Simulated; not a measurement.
A 65-atom cell of Ga on the Ge site + 1 H in germanium, charge 0, off equilibrium (a step of a relaxation). Level of theory: PBE, PAW (plane waves to 420 eV). 2×2×2 shifted k-points, no spin polarisation. The relaxation began from host sites, with small random moves. Other starts of this defect can end lower.

```
65
Lattice="11.520 0.000 0.000 0.000 11.520 0.000 0.000 0.000 11.520" Properties=species:S:1:pos:R:3 pbc="T T T"
Ga    -0.219    -0.263    -0.234
Ge    -0.016     2.953     2.949
Ge     1.672     1.664     1.652
Ge     1.456     4.363     4.361
Ge     2.949    -0.019     2.941
Ge     2.942     2.940    -0.025
Ge     4.355     1.459     4.355
Ge     4.351     4.353     1.459
Ge    -0.001    -0.003     5.775
Ge    -0.022     2.874     8.630
Ge     1.442     1.446     7.204
Ge     1.414     4.324    10.070
Ge     2.881    -0.014     8.625
Ge     2.884     2.885     5.771
Ge     4.333     1.424    10.064
Ge     4.325     4.325     7.200
Ge    -0.006     5.775     0.001
Ge    -0.024     8.630     2.880
Ge     1.438     7.215     1.437
Ge     1.419    10.072     4.321
Ge     2.877     5.779     2.881
Ge     2.888     8.628    -0.018
Ge     4.324     7.204     4.324
Ge     4.332    10.064     1.426
Ge    -0.015     5.772     5.773
Ge     0.008     8.625     8.618
Ge     1.440     7.191     7.191
Ge     1.460    10.038    10.043
Ge     2.885     5.758     8.641
Ge     2.882     8.643     5.759
Ge     4.326     7.196    10.077
Ge     4.327    10.072     7.199
Ge     5.771    -0.005    -0.002
Ge     5.774     2.881     2.882
Ge     7.207     1.444     1.435
Ge     7.202     4.326     4.322
Ge     8.627    -0.020     2.876
Ge     8.637     2.872    -0.025
Ge    10.075     1.421     4.322
Ge    10.072     4.321     1.420
Ge     5.763    -0.011     5.767
Ge     5.764     2.889     8.637
Ge     7.185     1.444     7.181
Ge     7.201     4.324    10.079
Ge     8.615     0.014     8.615
Ge     8.645     2.887     5.758
Ge    10.050     1.440    10.045
Ge    10.081     4.329     7.202
Ge     5.762     5.761    -0.016
Ge     5.764     8.637     2.885
Ge     7.182     7.180     1.439
Ge     7.196    10.074     4.330
Ge     8.643     5.760     2.881
Ge     8.612     8.614     0.008
Ge    10.078     7.197     4.328
Ge    10.041    10.040     1.454
Ge     5.763     5.766     5.764
Ge     5.758     8.633     8.637
Ge     7.201     7.203     7.201
Ge     7.200    10.071    10.070
Ge     8.636     5.763     8.639
Ge     8.639     8.635     5.760
Ge    10.076     7.207    10.072
Ge    10.069    10.073     7.201
H      0.699     0.741     0.774
```

**Question.** Which atoms (counted from 1) feel the largest forces, and how much energy is released by the end of this relaxation?

**Answer.** 
```
atom     Fx     Fy     Fz  size (eV/Å)
----  -----  -----  -----  -----------
Ga1   -0.27  -0.02  -0.18         0.32
Ge3   -0.03   0.07   0.20         0.21
H65    0.09   0.11   0.10         0.18
Ge28   0.12  -0.01  -0.06         0.13
```
Relaxation lowers the energy by 0.021 eV.
